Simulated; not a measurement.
**H adatom on Si(100) with buckled dimers**

Surface: Si(100) surface of dimers buckled in the p(2x2) pattern, one row of 4 dimers, 5 layers, bottom layer H-capped and fixed; cell 7.7 x 15.3 Å; about 6 Å thick over its heavy atoms, 24 atoms held; the lower dihydride is canted and the layers over it are shifted sideways by a few tenths of an Å, alike in all states. The numbers are results of PBE-D3(BJ) (plane waves to 420 eV, PAW), not measurements. k mesh 2 x 1 x 1. Some slab states, those with an expected open shell, are spin-polarised and the others are not. Slab thickness, cell and mesh are as stated and are not converged limits. All energies are electronic energies at 0 K, without vibrations. Relaxed states were reached from one prepared geometry each.

```json
[
 {"first placed at": "dimer bridge", "ended nearest": "one atom of the dimer (slid off the bridge)", "neighbours (Å)": "Si 1.50", "energy over the lowest (eV)": "0.00"},
 {"first placed at": "dimer end", "ended nearest": "dimer end", "neighbours (Å)": "Si 1.50", "energy over the lowest (eV)": "0.04"},
 {"first placed at": "pedestal", "ended nearest": "pedestal", "neighbours (Å)": "Si 1.61, Si 1.64", "energy over the lowest (eV)": "1.60"},
 {"first placed at": "valley bridge", "ended nearest": "valley bridge", "neighbours (Å)": "Si 1.64, Si 1.65", "energy over the lowest (eV)": "1.65"}
]
```

The two lowest states both have H bonded to a single dimer atom; neither is a bridge between two. At its lowest site the atom is bound by 3.04 eV against the free, spin-polarised atom. The sites were relaxed but not tested for imaginary modes.
